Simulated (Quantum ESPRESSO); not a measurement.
## A self-consistent single point of GaCuSe₂ (I-42d, 8 atoms in the cell) with Quantum ESPRESSO

Level of theory: PBE, PSlibrary PAW (PBE) pseudopotentials (plane waves; Quantum ESPRESSO 7.5).

Input as run:

```fortran
&control
  calculation = 'scf',
  prefix = 'run',
  outdir = './tmp/',
  pseudo_dir = './',
  verbosity = 'high',
  tprnfor = .true.,
  tstress = .true.,
/
&system
  ibrav = 0,
  nat = 8,
  ntyp = 3,
  ecutwfc = 70,
  ecutrho = 420,
  occupations = 'smearing',
  smearing = 'cold',
  degauss = 0.0036749,
/
&electrons
  conv_thr = 1e-10,
  mixing_beta = 0.4,
/
ATOMIC_SPECIES
Cu    63.5460  Cu.pbe-dn-kjpaw_psl.1.0.0.UPF
Ga    69.7230  Ga.pbe-dn-kjpaw_psl.1.0.0.UPF
Se    78.9710  Se.pbe-n-kjpaw_psl.1.0.0.UPF
CELL_PARAMETERS angstrom
  -2.8095500000     2.8095500000     5.5130000000
   2.8095500000    -2.8095500000     5.5130000000
   2.8095500000     2.8095500000    -5.5130000000
ATOMIC_POSITIONS angstrom
Cu    0.0000000000    0.0000000000    0.0000000000
Cu    0.0000000000    2.8095500000    2.7565000000
Ga    0.0000000000    0.0000000000    5.5130000000
Ga    2.8095500000    0.0000000000    2.7565000000
Se    1.4082588420    1.4047750000    1.3782500000
Se    1.4047750000    4.2108411580   -1.3782500000
Se    1.4012911580    1.4047750000    6.8912500000
Se    1.4047750000   -1.4012911580    4.1347500000
K_POINTS automatic
3 3 3  0 0 0
```

The program printed (abridged):

```
     file Cu.pbe-dn-kjpaw_psl.1.0.0.UPF: wavefunction(s)  4S 3D renormalized
     file Ga.pbe-dn-kjpaw_psl.1.0.0.UPF: wavefunction(s)  4S renormalized
     file Se.pbe-n-kjpaw_psl.1.0.0.UPF: wavefunction(s)  4S renormalized
     Message from routine setup:
     using ibrav=0 with symmetry is DISCOURAGED, use correct ibrav instead
     G-vector sticks info
     --------------------
     sticks:   dense  smooth     PW     G-vecs:    dense   smooth      PW
     Sum        5211    3489    961               170767    92963   13545

     bravais-lattice index     =            0
     lattice parameter (alat)  =      12.8418  a.u.
     unit-cell volume          =    1174.6761 (a.u.)^3
     number of atoms/cell      =            8
     number of atomic types    =            3
     number of electrons       =        72.00
     number of Kohn-Sham states=           43
     kinetic-energy cutoff     =      70.0000  Ry
     charge density cutoff     =     420.0000  Ry
     scf convergence threshold =      1.0E-10
     mixing beta               =       0.4000
     number of iterations used =            8  plain     mixing
     Exchange-correlation= SLA  PW   PBX  PBC
                           (   1   4   3   4   0   0   0)

     crystal axes: (cart. coord. in units of alat)
               a(1) = (  -0.413436   0.413436   0.811259 )
               a(2) = (   0.413436  -0.413436   0.811259 )
               a(3) = (   0.413436   0.413436  -0.811259 )

     reciprocal axes: (cart. coord. in units 2 pi/alat)
               b(1) = (  0.000000  1.209377  0.616326 )
               b(2) = (  1.209377  0.000000  0.616326 )
               b(3) = (  1.209377  1.209377  0.000000 )

     ./Cu.pbe-dn-kjpaw_psl.1.0.0.UPF
     Pseudo is Projector augmented-wave + core cor, Zval = 11.0
     Shape of augmentation charge: PSQ
     Using radial grid of 1199 points,  6 beta functions with:
     Q(r) pseudized with 0 coefficients

   [... lines left out ...]
         4        Ga     tau(   4) = (  0.2500000  0.7500000  0.5000000  )
         5        Se     tau(   5) = (  0.3750000  0.3756200  0.5006200  )
         6        Se     tau(   6) = (  0.6243800  0.1250000  0.9993800  )
         7        Se     tau(   7) = (  0.8750000  0.8743800  0.4993800  )
         8        Se     tau(   8) = (  0.1256200  0.6250000  0.0006200  )

     number of k points=     6  Marzari-Vanderbilt smearing, width (Ry)=  0.0037
                       cart. coord. in units 2pi/alat
        k(    1) = (   0.0000000   0.0000000   0.0000000), wk =   0.0740741
        k(    2) = (   0.4031256   0.4031256   0.0000000), wk =   0.2962963
        k(    3) = (   0.4031256   0.0000000   0.2054420), wk =   0.5925926
        k(    4) = (   0.8062513   0.4031256   0.2054420), wk =   0.5925926
        k(    5) = (  -0.0000000  -0.0000000   0.4108840), wk =   0.1481481
        k(    6) = (  -0.0000000   0.8062513  -0.0000000), wk =   0.2962963

     Dense  grid:   170767 G-vectors     FFT dimensions: (  96,  96,  90)

     Smooth grid:    92963 G-vectors     FFT dimensions: (  72,  72,  72)

     Initial potential from superposition of free atoms

     starting charge      71.9935, renormalised to      72.0000
     Self-consistent Calculation

     iteration #  1     ecut=    70.00 Ry     beta= 0.40
     Davidson diagonalization with overlap

---- Real-time Memory Report at c_bands before calling an iterative solver
           628 MiB given to the printing process from OS
           198 MiB allocation reported by mallinfo(arena+hblkhd)
------------------
     ethr =  1.00E-02,  avg # of iterations =  3.2

     Threshold (ethr) on eigenvalues was too large:
     Diagonalizing with lowered threshold

     Davidson diagonalization with overlap

---- Real-time Memory Report at c_bands before calling an iterative solver
           698 MiB given to the printing process from OS
           213 MiB allocation reported by mallinfo(arena+hblkhd)
------------------
     ethr =  2.86E-04,  avg # of iterations =  7.7

     total energy              =   -1739.57332378 Ry
     estimated scf accuracy    <       0.16821204 Ry

     iteration #  2     ecut=    70.00 Ry     beta= 0.40
     Davidson diagonalization with overlap

   [... lines left out ...]

     total energy              =   -1739.60687441 Ry
     estimated scf accuracy    <       0.03482350 Ry

   [... 9 blocks of this kind left out ...]

     iteration # 13     ecut=    70.00 Ry     beta= 0.40
     Davidson diagonalization with overlap

---- Real-time Memory Report at c_bands before calling an iterative solver
           751 MiB given to the printing process from OS
           255 MiB allocation reported by mallinfo(arena+hblkhd)
------------------
     ethr =  1.05E-11,  avg # of iterations =  2.0

     WARNING: integrated charge=    72.00031918, expected=    72.00000000

     total energy              =   -1739.61581187 Ry
     estimated scf accuracy    <          3.0E-09 Ry

     iteration # 14     ecut=    70.00 Ry     beta= 0.40
     Davidson diagonalization with overlap

---- Real-time Memory Report at c_bands before calling an iterative solver
           751 MiB given to the printing process from OS
           255 MiB allocation reported by mallinfo(arena+hblkhd)
------------------
     ethr =  4.18E-12,  avg # of iterations =  5.7
     End of self-consistent calculation

          k = 0.0000 0.0000 0.0000 ( 11587 PWs)   bands (ev):

    -8.6184  -8.6184  -8.6179  -8.4610  -8.4463  -8.4463  -8.4005  -8.3948
    -8.3908  -8.3795  -7.6589  -6.0324  -6.0324  -6.0138  -0.7904   0.6371
     2.0097   2.3387   2.3567   2.6511   2.6511   3.4530   3.4530   3.8072
     3.8072   3.8719   4.9181   4.9492   5.0453   5.3242   5.3600   5.3600
     5.4695   6.8628   6.8628   6.9926   7.2199   8.8846   9.2493  10.9712
    10.9712  11.3162  11.7498

     occupation numbers
     1.0000   1.0000   1.0000   1.0000   1.0000   1.0000   1.0000   1.0000
     1.0000   1.0000   1.0000   1.0000   1.0000   1.0000   1.0000   1.0000
     1.0000   1.0000   1.0000   1.0000   1.0000   1.0000   1.0000   1.0000
     1.0000   1.0000   1.0000   1.0000   1.0000   1.0000   1.0000   1.0000
     1.0000   1.0000   1.0000   1.0023   0.0020   0.0000   0.0000   0.0000
     0.0000   0.0000   0.0000

          k = 0.4031 0.4031 0.0000 ( 11586 PWs)   bands (ev):

    -8.6350  -8.6282  -8.5888  -8.5087  -8.4577  -8.4512  -8.3954  -8.3911
    -8.3901  -8.3825  -7.0943  -6.3848  -6.2706  -6.1006  -0.4821   0.1383
     1.6006   2.0469   2.1513   3.3000   3.3291   3.4155   3.6312   3.6831
     3.8617   3.8923   5.0592   5.0887   5.1349   5.1789   5.5482   5.5642
     5.7816   5.8287   6.3104   6.6151   8.7297   8.9647  10.0953  10.4465
    11.3005  11.5361  11.7442

     occupation numbers
     1.0000   1.0000   1.0000   1.0000   1.0000   1.0000   1.0000   1.0000
     1.0000   1.0000   1.0000   1.0000   1.0000   1.0000   1.0000   1.0000
     1.0000   1.0000   1.0000   1.0000   1.0000   1.0000   1.0000   1.0000
     1.0000   1.0000   1.0000   1.0000   1.0000   1.0000   1.0000   1.0000
     1.0000   1.0000   1.0000   1.0000   0.0000   0.0000   0.0000   0.0000
     0.0000   0.0000   0.0000

   [... 4 blocks of this kind left out ...]

     the Fermi energy is     7.1377 ev

     WARNING: integrated charge=    72.00031863, expected=    72.00000000

!    total energy              =   -1739.61581180 Ry
     estimated scf accuracy    <          6.1E-11 Ry
     smearing contrib. (-TS)   =       0.00000093 Ry
   [... lines left out ...]
      -> PAW hartree energy PS =    -520.69507410 Ry
      -> PAW xc energy AE      =   -1272.73537799 Ry
      -> PAW xc energy PS      =     187.61462313 Ry
      -> total E_H with PAW    =     252.27309789 Ry
      -> total E_XC with PAW   =   -1276.83615292 Ry

     convergence has been achieved in  14 iterations

     Forces acting on atoms (cartesian axes, Ry/au):

     atom    1 type  1   force =     0.00000000    0.00000000    0.00000000
     atom    2 type  1   force =    -0.00000000   -0.00000000    0.00000000
     atom    3 type  2   force =    -0.00000000   -0.00000000    0.00000000
     atom    4 type  2   force =    -0.00000000   -0.00000000    0.00000000
     atom    5 type  3   force =    -0.01401215    0.00000000    0.00000000
     atom    6 type  3   force =     0.00000000    0.01401215    0.00000000
     atom    7 type  3   force =     0.01401215   -0.00000000   -0.00000000
     atom    8 type  3   force =    -0.00000000   -0.01401215   -0.00000000

     Total force =     0.028024     Total SCF correction =     0.000002

          total   stress  (Ry/bohr**3)                   (kbar)     P=       29.48
   0.00019770   0.00000000   0.00000000           29.08        0.00        0.00
   0.00000000   0.00019770   0.00000000            0.00       29.08        0.00
   0.00000000   0.00000000   0.00020576            0.00        0.00       30.27

   JOB DONE.
```

The run converged in 14 iterations.

The starting cell comes from a database of published, mostly measured structures (it also holds non-ambient and calculated ones), without a prior relaxation at this level. Spin polarisation is off.

Cost on one core of a shared machine: roughly 4 min.
